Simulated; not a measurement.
The parent structure is AlAs in the zinc blende structure (space group F-43m, No. 216; a = 5.678 Å). Axes: x, y, z lie along the cube axes.

Modification: tensor shear ε_yz = −0.86 % (engineering shear γ = -0.0172); the atoms relax in the strained cell.

Levels (PAW): r2SCAN (500 eV, no SOC); HSE06+SOC (420 eV, with spin-orbit coupling).

The geometry is relaxed with r2SCAN.

- r2SCAN band gap: 1.72 eV
- r2SCAN valence-band top at Γ: 0.00, -0.08, -0.15 eV

**Question.** Predict the band gap and valence-band top at Γ from HSE06+SOC.

**Answer.** The band gap increases by 0.20 eV to 1.92 eV; the valence-band top at Γ (three highest Kramers pairs, from the VBM) goes from 0.00, -0.08, -0.15 eV to 0.00, -0.08, -0.38 eV.

Single points use the geometry relaxed with r2SCAN. HSE06 was sampled on its mesh, a few special points and the semilocal edge points, so its gap is an upper bound. Differences between runs with and without spin-orbit coupling are approximate. Whether these cells are dynamically stable was not tested.
